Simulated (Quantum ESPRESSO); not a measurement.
```
CELL_PARAMETERS angstrom
      3.61961     0.00000     0.00000
      0.00000     3.61961     0.00000
      0.00000     0.00000     3.61961
ATOMIC_POSITIONS crystal
  Mg 0.00000 0.00000 0.01381
  Tl 0.50000 0.50000 0.50000
```

Computed with LDA (PZ), GBRV 1.5 ultrasoft (LDA) pseudopotentials (plane waves; Quantum ESPRESSO 7.5).

The set-up and first iterations of a Quantum ESPRESSO log for MgTl (P4mm, 2 atoms in the cell):

```
     Message from routine iosys:
     BEWARE:  force calculation with tetrahedra (not recommanded)
     Message from routine iosys:
     BEWARE: stress calculation with tetrahedra (not recommanded)
     [opt_tetra]  Optimized tetrahedron method is used.
     G-vector sticks info
     --------------------
     sticks:   dense  smooth     PW     G-vecs:    dense   smooth      PW
     Sum         749     593    185                15419    11019    1935

     bravais-lattice index     =            6
     lattice parameter (alat)  =       6.8401  a.u.
     unit-cell volume          =     320.0238 (a.u.)^3
     number of atoms/cell      =            2
     number of atomic types    =            2
     number of electrons       =        23.00
     number of Kohn-Sham states=           16
     kinetic-energy cutoff     =      40.0000  Ry
     charge density cutoff     =     200.0000  Ry
     scf convergence threshold =      1.0E-10
   [... lines left out ...]

     ./tl_lda_v1.2.uspp.F.UPF
     Pseudo is Ultrasoft + core correction, Zval = 13.0
     Using radial grid of  899 points,  6 beta functions with:
     Q(r) pseudized with  6 coefficients,  rinner =    1.100   1.100   1.100
                                                       1.100   1.100

     atomic species   valence    mass     pseudopotential
     Mg               10.00    24.30500     Mg( 1.00)
     Tl               13.00   204.38000     Tl( 1.00)

      8 Sym. Ops. (no inversion) found

   Cartesian axes

     site n.     atom                  positions (alat units)
         1        Mg     tau(   1) = (   0.0000000   0.0000000   0.0138140  )
         2        Tl     tau(   2) = (   0.5000000   0.5000000   0.5000000  )

     number of k points=    18 (tetrahedron method)
                       cart. coord. in units 2pi/alat
        k(    1) = (   0.0000000   0.0000000   0.0000000), wk =   0.0312500
        k(    2) = (   0.0000000   0.0000000   0.2500000), wk =   0.0625000
        k(    3) = (   0.0000000   0.0000000  -0.5000000), wk =   0.0312500
   [... 15 lines left out ...]

     Dense  grid:    15419 G-vectors     FFT dimensions: (  32,  32,  32)

     Smooth grid:    11019 G-vectors     FFT dimensions: (  27,  27,  27)

     Initial potential from superposition of free atoms

     starting charge      22.6964, renormalised to      23.0000

     negative rho (up, down):  5.054E-02 0.000E+00
     Self-consistent Calculation

     iteration #  1     ecut=    40.00 Ry     beta= 0.70

     Threshold (ethr) on eigenvalues was too large:
     Diagonalizing with lowered threshold

     negative rho (up, down):  4.919E-02 0.000E+00

     total energy              =    -269.87995551 Ry
     estimated scf accuracy    <       0.09231539 Ry

     iteration #  2     ecut=    40.00 Ry     beta= 0.70

     negative rho (up, down):  5.012E-02 0.000E+00

     total energy              =    -269.90384032 Ry
     estimated scf accuracy    <       0.00740882 Ry

     iteration #  3     ecut=    40.00 Ry     beta= 0.70

     negative rho (up, down):  5.042E-02 0.000E+00

     total energy              =    -269.90495287 Ry
     estimated scf accuracy    <       0.00036228 Ry
```

Q: Will this run converge, and how will it end?

A: The run ended unconverged after 100 iterations. It gives no final result for the task that was set. Warnings to mind: c_bands:  1 eigenvalues not converged. The log goes on:

```
   [... 95 blocks of this kind left out ...]

     iteration # 99     ecut=    40.00 Ry     beta= 0.70

     negative rho (up, down):  5.059E-02 0.000E+00

     total energy              =    -269.90501484 Ry
     estimated scf accuracy    <       0.00004155 Ry

     iteration #100     ecut=    40.00 Ry     beta= 0.70

     negative rho (up, down):  5.059E-02 0.000E+00

     total energy              =    -269.90503644 Ry
     estimated scf accuracy    <       0.00011985 Ry
     End of self-consistent calculation

     convergence NOT achieved after 100 iterations: stopping

   JOB DONE.
```

The starting cell comes from a database of computed structures (which also holds hypothetical and non-ambient phases and stackings), without a prior relaxation at this level. Its lattice was rescaled by up to half a per cent. One atom was moved a little off its site on purpose. Spin-orbit coupling is off.

The run was DFT, LDA (PZ), plane waves, GBRV 1.5 ultrasoft (LDA) pseudopotentials. Main settings of its input:

ecutwfc: 40 Ry
ecutrho: 200 Ry
occupations: tetrahedra_opt
potentials: {Mg: mg_lda_v1.4.uspp.F.UPF, Tl: tl_lda_v1.2.uspp.F.UPF}
K_POINTS: automatic 4 4 4 0 0 0
conv_thr: 1e-10 Ry
